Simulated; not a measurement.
Consider this model of amorphous In24O36H2. The frame is taken from the quench, at a set temperature of 300 K (mean kinetic temperature of the stretch 384 K), run with the CHGNet potential and a short-range wall. O atoms were pushed apart under 1.9 Å during the dynamics, to hinder bonds among them. The volume is set by the preparation, not predicted. It is a model cell: composition and starting density were chosen by hand, and all elements were melted together. Formal charges leave 2 electrons over. The stretch lasted under a few ps.

```
In12HO18
1.0
    9.51399     0.00000     0.00000
    0.00000     9.51399     0.00000
    0.00000     0.00000     9.51399
In O H
24 36 2
Direct
  0.56303   0.04958   0.94374
  0.54580   0.42659   0.79956
  0.58083   0.79659   0.70861
  0.64496   0.14804   0.40507
  0.16736   0.13070   0.97018
  0.90193   0.47581   0.38867
  0.12517   0.45153   0.04730
  0.79657   0.61149   0.10672
  0.67703   0.85847   0.29568
  0.34446   0.97097   0.24334
  0.89425   0.95099   0.57842
  0.31194   0.06126   0.62723
  0.17585   0.67847   0.57472
  0.42832   0.62636   0.11568
  0.81157   0.30296   0.02994
  0.28724   0.34442   0.40857
  0.89470   0.62678   0.72788
  0.23670   0.77147   0.88072
  0.57063   0.52672   0.47510
  0.89128   0.91099   0.97779
  0.03023   0.16614   0.28054
  0.08195   0.74644   0.28083
  0.07435   0.31293   0.70284
  0.46877   0.31053   0.12438
  0.39954   0.13001   0.41344
  0.13071   0.96550   0.25492
  0.14324   0.57016   0.38383
  0.95155   0.12751   0.05823
  0.43121   0.40956   0.60264
  0.64474   0.24323   0.87021
  0.44814   0.78199   0.26693
  0.91524   0.13094   0.70141
  0.43457   0.71025   0.53926
  0.99010   0.35502   0.89979
  0.19527   0.88589   0.62206
  0.37005   0.44073   0.98070
  0.25072   0.20342   0.77854
  0.71480   0.34526   0.43267
  0.20062   0.66058   0.09035
  0.45587   0.97303   0.77345
  0.73505   0.63114   0.34125
  0.43750   0.45784   0.29256
  0.10014   0.93002   0.92294
  0.77931   0.88121   0.77172
  0.46144   0.72044   0.90333
  0.37337   0.10028   0.06726
  0.91111   0.68272   0.93492
  0.66334   0.91041   0.07650
  0.97378   0.46757   0.59225
  0.12452   0.22072   0.48267
  0.14527   0.59774   0.78366
  0.94758   0.74000   0.52919
  0.19314   0.28995   0.18973
  0.86176   0.06594   0.38687
  0.64087   0.47128   0.05401
  0.93173   0.43647   0.18146
  0.65055   0.20853   0.17599
  0.88783   0.80078   0.18822
  0.67678   0.58278   0.68358
  0.64971   0.92906   0.49904
  0.83582   0.15304   0.76079
  0.45636   0.76940   0.45800
```

Level of theory: PBE, scalar-relativistic without spin-orbit coupling (plane waves to 420 eV, PAW). Sampling: the zone centre alone; Fermi-Dirac width 0.02 eV; no spin polarisation.

### Question
What static pressure (without the ions' kinetic part) does the frame have on this sampling and cutoff?

### Answer
1.14 GPa

### Question
Give the DFT forces beside those of the CHGNet potential, and the mean absolute difference of the components.

### Answer

```tsv
atom	Fx	Fy	Fz	Fx CHGNet	Fy CHGNet	Fz CHGNet
In1	0.06	-0.16	0.30	0.11	-0.33	0.29
In2	-1.18	0.63	0.24	-1.05	0.40	0.20
In3	-0.40	0.08	0.27	-0.41	0.08	0.29
In4	0.28	0.41	-0.21	0.20	0.14	-0.12
In5	-0.22	-0.10	0.25	-0.12	0.02	0.35
In6	-0.97	0.01	2.20	-0.73	0.04	1.67
In7	0.93	1.14	-0.52	0.77	0.81	-0.46
In8	-0.37	0.79	0.20	-0.39	0.78	0.23
In9	1.40	-1.08	-0.79	0.96	-0.95	-0.73
In10	0.34	0.93	0.82	0.04	0.51	0.71
In11	-0.52	-0.27	-0.03	-0.33	-0.12	-0.05
In12	0.71	0.23	-0.95	0.39	0.12	-0.87
In13	0.39	-0.82	0.35	0.49	-0.40	0.41
In14	0.19	-0.60	-1.17	0.23	-0.37	-1.19
In15	-1.35	-1.16	-0.01	-1.16	-0.89	0.05
In16	0.38	0.49	0.40	0.23	0.42	0.31
In17	0.13	0.14	-0.04	0.19	0.28	0.07
In18	0.82	-0.47	-0.06	0.92	-0.31	-0.19
In19	0.84	-0.71	-0.66	0.58	-0.58	-0.46
In20	-1.16	-0.47	0.47	-1.13	-0.44	0.31
In21	-1.05	-1.41	0.56	-0.83	-0.96	0.49
In22	-0.69	1.56	-1.50	-0.40	1.19	-1.06
In23	-0.61	-0.68	-1.31	-0.48	-0.65	-1.05
In24	0.20	-0.09	0.23	0.22	-0.16	0.26
O25	0.69	-0.53	0.04	0.47	-0.47	-0.01
O26	0.62	-0.81	0.27	0.59	-0.51	0.12
O27	0.31	-0.90	0.18	0.21	-0.85	-0.05
O28	0.00	-0.24	0.52	-0.02	-0.31	0.47
O29	-0.32	-0.38	0.00	-0.12	-0.20	0.15
O30	0.59	-0.21	0.09	0.44	-0.13	-0.12
O31	0.57	0.85	0.23	0.49	0.63	0.24
O32	1.18	0.83	0.00	1.07	0.74	0.00
O33	0.23	-0.44	0.69	0.12	-0.33	0.81
O34	0.25	0.59	0.53	0.03	0.54	0.37
O35	-0.59	0.08	0.22	-0.53	0.01	0.15
O36	-0.44	-0.31	-0.30	-0.30	-0.28	-0.34
O37	-0.57	0.60	0.38	-0.31	0.46	0.42
O38	0.20	1.45	0.69	0.23	1.33	0.67
O39	-0.15	0.24	0.48	-0.26	0.16	0.57
O40	-0.06	0.04	-0.74	0.07	0.21	-0.66
O41	-0.87	-0.16	-0.12	-0.72	-0.18	-0.23
O42	-0.08	0.40	-0.16	-0.20	0.40	-0.16
O43	0.83	0.11	-0.16	0.61	0.08	-0.12
O44	0.28	0.00	-0.10	0.12	-0.05	-0.30
O45	-0.81	-0.14	0.14	-0.63	-0.20	0.19
O46	0.24	-0.10	-0.42	0.32	-0.06	-0.38
O47	-0.23	-0.51	0.33	-0.20	-0.28	0.42
O48	0.47	-0.10	-0.27	0.42	0.10	-0.11
O49	-0.24	-0.09	0.48	-0.28	-0.05	0.44
O50	0.21	0.38	0.67	0.36	0.27	0.60
O51	0.05	0.29	-1.18	-0.04	-0.06	-0.90
O52	0.44	0.63	0.27	0.50	0.40	0.25
O53	0.16	-0.06	-0.30	0.23	-0.01	-0.31
O54	0.01	-0.01	-0.32	-0.19	-0.16	-0.14
O55	0.17	0.66	-0.87	0.26	0.42	-0.63
O56	0.23	0.03	-1.08	0.13	0.03	-1.08
O57	0.03	-1.04	0.08	0.09	-0.94	-0.16
O58	0.33	0.05	0.22	0.20	0.14	0.18
O59	-0.60	-0.09	0.43	-0.42	-0.01	0.28
O60	-0.28	0.32	0.36	-0.17	0.34	0.17
H61	-0.56	0.00	0.04	-0.60	0.05	0.16
H62	-0.49	0.18	-0.33	-0.24	0.14	-0.39
```
(forces in eV/Å)
Mean absolute difference 0.124 eV/Å against an r.m.s. DFT component of 0.60 eV/Å.
